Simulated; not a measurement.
## TlF (Pbcm, No. 57)

The numbers are results of PBE0+SOC (PAW), not measurements.

Numerical settings: plane-wave cutoff 460 eV, 4×4×4 k mesh, Fermi–Dirac smearing 0.01 eV, PAW data made under PBE.

Cell (measured lattice):

```yaml
crystal:
  lattice:
    - [5.18300, 0.00000, 0.00000]
    - [0.00000, 5.48860, 0.00000]
    - [0.00000, 0.00000, 6.09556]
  atoms:
    - { symbol: Tl, position: [0.25000, 0.50960, 0.25500] }
    - { symbol: Tl, position: [0.75000, 0.99040, 0.25500] }
    - { symbol: Tl, position: [0.25000, 0.00960, 0.74500] }
    - { symbol: Tl, position: [0.75000, 0.49040, 0.74500] }
    - { symbol: F, position: [0.25000, 0.56280, 0.85930] }
    - { symbol: F, position: [0.75000, 0.93720, 0.85930] }
    - { symbol: F, position: [0.25000, 0.06280, 0.14070] }
    - { symbol: F, position: [0.75000, 0.43720, 0.14070] }
```

```yaml
band_gap: 4.36 eV (indirect)
smallest_direct_gap_on_the_k_points_sampled: 4.53 eV
"Γ–Γ gap": 5.90 eV
```

Note: cell and atoms aren't relaxed at this level (largest force component 0.05 eV/Å, pressure 0.8 GPa).

The computed numbers hold no vibrational or temperature effects.

Cost on a shared machine: about 40 core-minutes (a rough figure).
